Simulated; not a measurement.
Surface: beta-cristobalite SiO2(100) with geminal silanols, 2x2 cell, lowest Si atoms H-capped and held; cell 10.3 x 10.3 Å; in-plane lattice constant set by hand; about 5 Å thick over its heavy atoms, 20 atoms held. Calculation: PBE-D3(BJ) (plane waves to 420 eV, PAW). Sampling: 1x1x1 k points. The slab states are spin-polarised. Results hold for this slab, coverage and mesh. All energies are electronic energies at 0 K, without vibrations. Relaxed states are local minima reached from one prepared geometry each.

End state of this step: CH3 abstracts the H of a surface OH group. Atoms near the product:

| atom | x (Å) | y (Å) | z (Å) |
|---|---|---|---|
| Si(0) | 0.126 | 10.685 | 5.753 |
| Si(1) | 0.092 | 5.524 | 5.750 |
| O(12) | -0.290 | 9.411 | 4.812 |
| O(15) | 0.561 | 6.822 | 4.867 |
| O(36) | 1.503 | 10.328 | 6.598 |
| H(37) | 1.392 | 9.652 | 7.288 |
| O(38) | -1.062 | 11.030 | 6.796 |
| O(40) | 1.308 | 5.085 | 6.753 |
| H(41) | 2.211 | 5.518 | 6.727 |
| O(42) | -1.179 | 5.977 | 6.664 |
| H(43) | -2.077 | 5.588 | 6.599 |
| H(45) | 3.142 | 10.807 | 6.657 |
| O(50) | 3.750 | 5.821 | 6.522 |
| H(51) | 1.249 | 7.103 | 9.463 |
| C(a0) | 1.225 | 7.929 | 8.745 |
| H(a1) | 0.304 | 7.845 | 8.157 |
| H(a2) | 2.104 | 7.836 | 8.095 |
| H(a3) | 1.246 | 8.878 | 9.295 |

Q: What energy does it take to move CH4 into the gas, one a cell, with the surface relaxed behind it, and what are its closest contacts before it leaves?

A: 0.20 eV. Its closest contact to the surface is H(a2) to H(37) at 2.11 Å.

The cristobalite slab is an idealised model of a hydroxylated silica surface, not a relaxed bulk phase.
